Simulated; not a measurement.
BP under load (space group Imm2), r2SCAN with spin-orbit coupling, rigid bands. Condition of this run: uniaxial stress along [110] of 4 GPa (compression positive) (the target of the relaxation). Band gap 1.27 eV, N_c = 2.76e19 cm⁻³ and N_v = 8.49e18 cm⁻³ at 300 K, conductivity masses along z (a = (-0.01, 2.25, 2.27) Å; b = (2.25, -0.01, 2.27) Å; c = (2.24, 2.24, 0.00) Å) of 0.237 mₑ (electrons) and 0.307 mₑ (holes). Take k_BT = 0.02585 eV.

Task: Find the intrinsic carrier density and the intrinsic Fermi level.

Result: n_i = √(N_c N_v) exp(−E_g/2k_BT) = 1.53e19 × exp(−24.56) = 3.3e8 cm⁻³. The level lies (k_BT/2) ln(N_v/N_c) = -15 meV from mid-gap (positive towards the conduction band). Each 0.1 eV added to the gap lowers n_i by a factor of 6.9.

Task: What built-in voltage has an abrupt junction with N_A = 1e17 and N_D = 1e18 cm⁻³, all dopants ionised?

Result: V_bi = E_g/e − (k_BT/e) ln(N_c N_v/(N_A N_D)) = 1.27 − 0.02585 × 7.76 = 1.07 V, for the computed gap.

Task: A film of it is 8 nm thick, with its normal along z. Estimate the confinement energies in an infinite well.

Result: ħ²π²/(2m t²) = 0.376 eV·nm²/(m/mₑ × t²) gives 24.8 meV for electrons and 19.1 meV for holes, so the gap would widen to about 1.31 eV. Finite barriers and nonparabolic bands lower this, and the mass along the normal of each valley or band counts, not this average. The heaviest sets the lowest level only among valleys or bands that share the same edge energy, and stress can split them.

Rigid bands with the computed gap; masses take one relaxation time for all states. Geometry: cell and atoms relaxed with PBEsol.
